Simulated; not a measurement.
Consider a 24-atom cell of (Hf,La)(O,F)O started in the polar orthorhombic (Pca2_1) structure, site fractions Hf 0.250, La 0.750, O 0.250, F 0.750, short-range order -0.17 among the nearest mixed sites of the first mixed sublattice (0 is random, a negative value favours unlike neighbours), space group P1 at the end, its cell sheared by up to 4° against the end member's. Its start:

```xyz
24
Lattice="-0.1996 5.7286 5.6497 0.0865 -5.6993 5.6208 5.8945 -5.8630 -0.0736" Properties=species:S:1:pos:R:3 pbc="T T T"
La     0.0805    -4.1910     6.8516
La    -0.1397     1.5136     6.9264
La     5.8541    -7.5723     4.0425
Hf     5.8006    -1.8549     3.9700
Hf     2.5795     1.8396     4.1350
La     2.7858    -4.2776     4.0566
La     2.9428    -1.6952     6.8116
La     3.1902    -7.4147     7.0449
F      2.1351    -5.3168     8.0588
F      2.0101     0.3936     7.5671
F      4.1794    -5.8576     5.3407
F      3.3219     0.0337     4.9821
F      0.8207     0.4868     4.7503
O      0.9318    -5.8048     4.9961
F      4.8463    -6.1310     2.3768
O      5.1891    -6.3469     8.0775
O      4.0639    -3.2061     8.3594
O      4.3922    -3.2473     2.6944
O      1.4271     2.9227     5.3926
O      1.4833    -2.8715     5.4980
O      4.3672    -8.8412     5.3779
O      4.5058    -2.7479     5.3570
O      1.3739    -2.7239     8.4527
O      1.3834    -2.8097     2.6881
```

Values marked by level come from PBE (plane waves to 420 eV, PAW); PBE with spin-orbit coupling (plane waves to 420 eV, PAW); HSE06 (plane waves to 420 eV, PAW). Geometries and values that name no level are of the first. Values not marked SOC have no spin–orbit coupling; PBE gaps are too small against experiment. Its k-point mesh 4×4×4, Fermi–Dirac width 0.01 eV. HSE06 ran on meshes of its own (3×3×3); its edges and gaps are taken over the mesh and over extra points off it, mostly where PBE has its edges.

Problem. Predict the alloy's volume, bond lengths and gap.

Solution. The volume per atom is 15.52 Å³, the La–O bonds (within 1.22 times the sum of covalent radii) comes out as 2.491 Å on average, from 2.308 to 3.105 (29) and the F–La bonds (within 1.22 times the sum of covalent radii) is 2.592 Å on average, from 2.348 to 3.059 (19). The Hf–O bonds (within 1.22 times the sum of covalent radii) is 2.143 Å on average, from 2.003 to 2.408 (10), the F–Hf bonds (within 1.22 times the sum of covalent radii) is 2.175 Å on average, from 2.159 to 2.190 (2) and the check of the structure type is not passed: over a tenth of the atoms count other neighbours than the ideal type within 1.2 times their shortest bond (scaled by covalent radii), so no mixing enthalpy is given. The PBE gap over the mesh and listed points off it is 4.15 eV and the HSE06 gap (3×3×3 mesh) is 5.78 eV. The PBE+SOC gap over the mesh and listed points off it is 4.14 eV.
